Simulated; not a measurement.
We consider NiAs-type NiSb, described by LDA (plane waves, PAW).

Run with plane-wave cutoff 520 eV, 18×18×12 k mesh (along the axes of the cell as run), Fermi–Dirac smearing of 0.074 eV width (set automatically), no spin polarisation, scalar-relativistic PAW data made under PBE.

Computed at the level's own relaxed cell.

```
NiSb
1.0
    3.87938     0.00000     0.00000
   -1.93969     3.35964     0.00000
    0.00000     0.00000     5.02738
Ni Sb
2 2
Cartesian
  0.00000   0.00000   0.00000
  0.00000   0.00000   2.51369
  1.93969   1.11988   3.77053
  0.00000   2.23976   1.25684
```

Task: Give the elastic tensor (Voigt notation, GPa, ions relaxed, in the Cartesian axes of the cell as printed).

Result: 
```
  212.3   110.6    98.2     0.0     0.0     0.0
  110.6   212.3    98.2     0.0     0.0     0.0
   98.2    98.2   220.4     0.0     0.0     0.0
    0.0     0.0     0.0    74.3     0.0     0.0
    0.0     0.0     0.0     0.0    74.3     0.0
    0.0     0.0     0.0     0.0     0.0    50.9
```

Static lattice: no zero-point or thermal effects.
